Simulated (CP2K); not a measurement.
A worked fit of the energy against the mesh, with one run withheld: BN (R3m, 2 atoms in the cell)

```
CELL_PARAMETERS angstrom
      2.54341     0.00000     0.00000
      1.27171     2.20266     0.00000
      1.27171     0.73422     2.07668
ATOMIC_POSITIONS crystal
  B  0.00803 0.00803 0.00803
  N  0.25000 0.25000 0.25000
```

Method of the run: PBE, GPW, DZVP-MOLOPT-SR-GTH basis, GTH-PBE potentials (GTH_POTENTIALS) (CP2K 2026.2).

Base settings: CUTOFF = 400 Ry; REL_CUTOFF = 40 Ry; SMEAR/METHOD = FERMI_DIRAC; ELECTRONIC_TEMPERATURE = 232.09 K; KPOINTS/SCHEME = MONKHORST-PACK 5 5 5; XC_FUNCTIONAL = PBE; B/BASIS_SET = DZVP-MOLOPT-SR-GTH-q3; B/POTENTIAL = GTH-PBE-q3; N/BASIS_SET = DZVP-MOLOPT-SR-GTH-q5; N/POTENTIAL = GTH-PBE-q5.

The last step of the ladder, which sets the zero, is KPOINTS/SCHEME = MONKHORST-PACK 15 15 15.

The starting cell has typed, rounded lattice constants, without a prior relaxation at this level. Its lattice was rescaled by up to half a per cent. One atom was moved a little off its site on purpose. Values carry the incompleteness of an atom-centred basis. In the cell shown, with a pressure of about 11 GPa the cell is away from its equilibrium volume at this level. Forces in the cell shown exceed 1 eV/Å.

In a gapped crystal the sum over the mesh converges exponentially with the size of the supercell that the mesh stands for: ln(ΔF) = a + b·N.

| KPOINTS/SCHEME | divisions along the first axis | F less the last step's (meV/atom) | ln of it |
|---|---|---|---|
| MONKHORST-PACK 3 3 3 | 3 | 188.43 | 5.239 |
| MONKHORST-PACK 4 4 4 | 4 | 37.53 | 3.625 |
| MONKHORST-PACK 5 5 5 | 5 | 8.38 | 2.126 |
| MONKHORST-PACK 6 6 6 | 6 | ? | ? |
| MONKHORST-PACK 7 7 7 | 7 | 0.51 | -0.673 |

Q: Fit the line to the 4 rows given and predict the withheld one.

A: Means: x̄ = 4.7500, ȳ = 2.5793. Σ(x − x̄)(y − ȳ) = -12.87 and Σ(x − x̄)² = 8.750, so b = -1.471 and a = ȳ − b·x̄ = 9.5665; each further division cuts the miss by a factor of 4.4. The largest residual of the fitted rows is 0.086. At x = 6 the line gives 0.740, that is 2.10 meV/atom. The run gave 2.01 meV/atom, a miss of 0.09 meV/atom (4 %). The table is a window of a longer ladder. The rows were chosen because the form fits them, the withheld one included, so this shows the method and is no test of the form.

Left out of this page: 6 runs of the series outside the window shown, repeating another row's setting, or not comparable.
